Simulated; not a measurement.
The starting structures come from a database of crystals and need not be the phases stable at ambient conditions.

 Where the default PAW files enter, the runs use the earlier of the program's two default sets.

Crystal: Na₂H₄Pd (I4/mmm, not sure to be the ambient phase, 7 atoms a cell, 12.9 Å³ an atom); planes in its conventional cell.

Computed with r2SCAN (plane waves, PAW).

The gap is the functional's own, uncorrected, and κ follows it; spin-orbit coupling is left out. Mid-gap values are interpolated between the computed energies. κ is the slowest decay along the plane's normal found on a 6 × 6 mesh of wavevectors in the plane; a finer mesh can lower it, so small differences between planes aren't settled.

```csv
plane,area of the cell (Å²),mid-gap κ (1/Å),largest κ in the gap (1/Å)
(100),34.2,0.31,0.35
(110),24.2,…,…
(001),27.8,…,…
```

Question: The slowest decay depends on the direction. Supply the withheld values.

Answer: 
- (110), mid-gap κ (1/Å): 0.33
- (110), largest κ in the gap (1/Å): 0.39
- (001), mid-gap κ (1/Å): 0.27
- (001), largest κ in the gap (1/Å): 0.27
